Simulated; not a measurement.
This concerns the surface energy of the Au(111) slab, the mean of its two faces. Reaction: 7 Au (fcc) → cell A.

A: a slab of Au (fcc, Fm-3m) cut along (111), 7 atoms, hexagonal cell of 2.94 Å (7.5 Å²), symmetry P-3m1 within 0.02 Å, 14.4 Å thick under 16 Å of vacuum, in-plane vectors held at the crystal's; planes from bottom to top: Au × 7; all atoms within 0.5 Å of the crystal's sites, in a cell too small to show a reconstruction; spin state with PBE: run without spin.

Method: PAW, neutral cells at 0 K with nuclei at rest, on structures from PBE. The program runs with its PAW set soft_1. Other levels take these structures. The lattices are those relaxed with PBE, so at other levels the solids can be strained, which adds to the spread. A dispersion term (D3(BJ), or D4 for r2SCAN) was computed beside these levels and is taken off wherever the name lacks it. Space groups of crystals are read within 0.01 Å. Spin-orbit coupling is left out.

Measured surface energy, not of this face alone: 1.50 J/m² (liquid surface tension extrapolated to 0 K by a phenomenological method; average over faces; as tabulated in Patra and co-workers, 2017, arXiv:1702.08515). It is no value for one ideal face, so it sets the scale and ranks no level.

What do the levels (PBE, LDA, PBEsol, RPBE, r2SCAN) give beside the measured value?


```csv
Level,computed (J/m²),computed less measured
PBE,0.74,-0.76
LDA,1.24,-0.26
PBEsol,1.07,-0.43
RPBE,0.52,-0.98
r2SCAN,0.93,-0.57
```

The levels shown span 0.72 J/m², from RPBE (0.52) to LDA (1.24).
